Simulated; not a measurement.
Start of a relaxation of (Sn)5/(CdTe)3 zinc blende (110) superlattice on Sn (the substrate's cell is 0.1 % off cubic on its mesh, so the two in-plane strains differ):

```yaml
crystal:
  lattice:
    - [4.71039, 0.00000, 0.00000]
    - [0.00000, 6.65201, 0.00000]
    - [0.00000, 0.00000, 18.78738]
  atoms:
    - { symbol: Sn, position: [0.00000, 0.00000, 0.00000] }
    - { symbol: Sn, position: [0.50000, 0.25000, 0.00000] }
    - { symbol: Sn, position: [0.50000, 0.50000, 0.12536] }
    - { symbol: Sn, position: [0.00000, 0.75000, 0.12536] }
    - { symbol: Sn, position: [0.00000, 0.00000, 0.25072] }
    - { symbol: Sn, position: [0.50000, 0.25000, 0.25072] }
    - { symbol: Sn, position: [0.50000, 0.50000, 0.37608] }
    - { symbol: Sn, position: [0.00000, 0.75000, 0.37608] }
    - { symbol: Sn, position: [0.00000, 0.00000, 0.50144] }
    - { symbol: Sn, position: [0.50000, 0.25000, 0.50144] }
    - { symbol: Cd, position: [0.50000, 0.50000, 0.62632] }
    - { symbol: Te, position: [0.00000, 0.75000, 0.62632] }
    - { symbol: Cd, position: [0.00000, 0.00000, 0.75072] }
    - { symbol: Te, position: [0.50000, 0.25000, 0.75072] }
    - { symbol: Cd, position: [0.50000, 0.50000, 0.87512] }
    - { symbol: Te, position: [0.00000, 0.75000, 0.87512] }
```

These are PBE (plane waves to 420 eV, PAW) values and carry that method's errors. Spin–orbit coupling is left out. Its k-point mesh 7×5×2, Fermi–Dirac width 0.01 eV.

Held fixed: cell quantities a, b, angles; free forces relaxed under 0.02 eV/Å.

Question: What does it relax into, and how much energy is released?

Answer: The energy falls by 0.210 eV, and the end has space group Pmm2, which the start had and the run cannot lower.

```yaml
crystal:
  lattice:
    - [4.71039, 0.00000, 0.00000]
    - [0.00000, 6.65201, 0.00000]
    - [0.00000, 0.00000, 18.84700]
  atoms:
    - { symbol: Sn, position: [0.00000, 0.00116, 0.00724] }
    - { symbol: Sn, position: [0.50000, 0.24830, 0.99556] }
    - { symbol: Sn, position: [0.50000, 0.47335, 0.12525] }
    - { symbol: Sn, position: [0.00000, 0.72411, 0.12615] }
    - { symbol: Sn, position: [0.00000, 0.97904, 0.25072] }
    - { symbol: Sn, position: [0.50000, 0.22947, 0.25072] }
    - { symbol: Sn, position: [0.50000, 0.47335, 0.37619] }
    - { symbol: Sn, position: [0.00000, 0.72411, 0.37529] }
    - { symbol: Sn, position: [0.00000, 0.00116, 0.49420] }
    - { symbol: Sn, position: [0.50000, 0.24830, 0.50588] }
    - { symbol: Cd, position: [0.50000, 0.51412, 0.62107] }
    - { symbol: Te, position: [0.00000, 0.77345, 0.62701] }
    - { symbol: Cd, position: [0.00000, 0.03881, 0.75072] }
    - { symbol: Te, position: [0.50000, 0.28369, 0.75072] }
    - { symbol: Cd, position: [0.50000, 0.51412, 0.88037] }
    - { symbol: Te, position: [0.00000, 0.77345, 0.87444] }
```
